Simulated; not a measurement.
Take BC₅ (space group I-4m2, No. 119; a = 2.513 Å, c = 11.411 Å; a cell from a computed database, its experimental status unchecked) as the base. Axes: x, y, z lie along a, b, c of the conventional cell.

The values are results of an electronic-structure code, PBE, PAW, cutoff 420 eV, spin-orbit coupling left out, not measurements.

For the base:

Pressure: 0.0 GPa
Shortest interatomic distance: 1.528 Å

One thing is altered: a pure shear with ε_xy = ε_yx = 0.0133, atoms relaxed at fixed cell.

What happens to the energy relative to the base, pressure and shortest interatomic distance?

The energy goes up by 4.2 meV/atom; the pressure (mean of the normal stresses, compression positive) is nearly the same (0.0 GPa against 0.1 GPa); the shortest interatomic distance remains 1.528 Å.

Without a gap, meshes like the base's 20×20×20 leave anisotropic stresses uncertain by several tenths of a GPa, and small strain energies with them. The cells carry an imposed strain or load. Stability against distortions was not tested. All final runs are without spin polarisation. An odd electron count without spin: BC5.
